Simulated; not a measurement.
Start from VN in the rock salt structure (space group Fm-3m, No. 225; a = 4.1181 Å; relaxed with 0.1 eV smearing). Axes: x, y, z lie along the cube axes.

All numbers come from PBE (PAW; 420 eV plane waves; scalar-relativistic without spin-orbit coupling).

The change: tensile biaxial strain of 0.52 % in the plane normal to [110], as in epitaxy on a mismatched substrate; the out-of-plane cell vector and the atoms relax.

Problem. What does the calculation give for the energy relative to the base and in-plane stress after the change?

Solution. The energy increases by 0.8 meV/atom; the mean in-plane stress (compression positive) is -2.8 GPa.

A biaxial case was relaxed in a doubled cell and then solved in the primitive one. No phonon test of stability was made. Seeded moments were not kept for the base. All final runs are without spin polarisation.
